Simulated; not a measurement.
Consider the following.

```
PbTiO3
1.0
    3.84192     0.00000     0.00000
    0.00000     3.84192     0.00000
    0.00000     0.00000     4.48707
Ti Pb O
1 1 3
Direct
  0.50000   0.50000   0.47382
  0.00000   0.00000   0.02631
  0.50000   0.50000   0.86580
  0.50000   0.00000   0.37004
  0.00000   0.50000   0.37004
```

No spin polarisation.

Electron doping at 3.0×10^21 cm⁻³ (0.199 per cell), with a uniform compensating background at fixed cell and a 300 K Fermi–Dirac width.

The values are results of r2SCAN, PAW, 500 eV (no SOC), not measurements. Settings: 12×12×11 k-points, 0.0259 eV Fermi–Dirac smearing.

**Question.** Predict the gap between the host's bands and Fermi level from band edge.

**Answer.** 
* **Gap between the host's bands**: 2.39 eV
* **Fermi level relative to the doped band's edge (positive inside the band; to 0.05 eV)**: +0.35 eV

Charged cell with a jellium background: band edges are those of the host's band count, energies are not comparable with the neutral cell, and many-body gap narrowing is missing. Spin-orbit coupling, missing from the scalar runs, can matter with Pb. No phonon test of stability was made. All final runs are without spin polarisation. The cell was made from PbTiO$_{3}$ (space group P4mm, No. 99) by this change: electrons 3.0×10^21 cm⁻³.
